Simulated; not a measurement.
## Fault energy of cubic SiC on sliding a {111} glide plane along <110>

Cell of 6 layers at fixed height, atoms free along the normal alone. Materials are held in the type named, stable or not.

Method: PBE (plane waves to 420 eV, PAW). Scalar-relativistic, without spin–orbit coupling; PBE gaps are too small against experiment.

| slide (a/2<110>) | γ (mJ/m²) |
|---|---|
| 0.1 | (withheld) |
| 0.2 | 4668 |
| 0.3 | 7279 |
| 0.4 | 8786 |

Problem. Some entries are withheld; supply them.

Solution. 
- 0.1, γ (mJ/m²): 1470
